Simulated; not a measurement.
RbCl: Rb on a Cl site (antisite)

Consider a 16-atom supercell of RbCl in the rock salt structure (space group Fm-3m, No. 225; a = 6.698 Å) at its relaxed geometry.

Perturbation: one Cl atom is replaced by Rb, atoms relaxed at fixed cell, starting from a slightly rattled geometry.

All numbers come from PBE, no SOC. Settings: 3×3×3 k-points, 0.01 eV Fermi–Dirac smearing.

The pressure goes from zero to 1.7 GPa. The substituted atom moves far off its lattice site, which lies at the origin, roughly along a ⟨111⟩ direction.

Final structure:

```xyz
16
Lattice="0.0000 6.6978 6.6978 6.6978 0.0000 6.6978 6.6978 6.6978 0.0000" Properties=species:S:1:pos:R:3 pbc="T T T"
Rb    -0.8645     0.8786     0.8727
Cl     3.3770     3.3133    -0.1133
Cl     3.3734    -0.1064     3.3089
Cl     6.8032     3.3272     3.3141
Cl     0.0936     3.1066     3.0987
Cl     3.5963     6.6048     3.0992
Cl     3.5958     3.1058     6.5975
Cl     6.5238     6.8827     6.8811
Rb     3.4755     3.2231     3.2175
Rb     6.8941     6.5029     3.7993
Rb     6.8968     3.8009     6.4919
Rb     9.6093     6.4937     6.4900
Rb     3.2937     6.6138     6.6094
Rb     6.7809    10.1078     6.6105
Rb     6.7792     6.6173    10.1038
Rb    10.1149     9.9752     9.9676
```

In so small a cell the defect repeats every few ångströms: this is an ordered compound, not a dilute defect. Starting moments died away, wholly or in part, for Rb on a Cl site (antisite); another magnetic solution may exist. The defect cell is spin-polarised and ends with 0.0 μB.
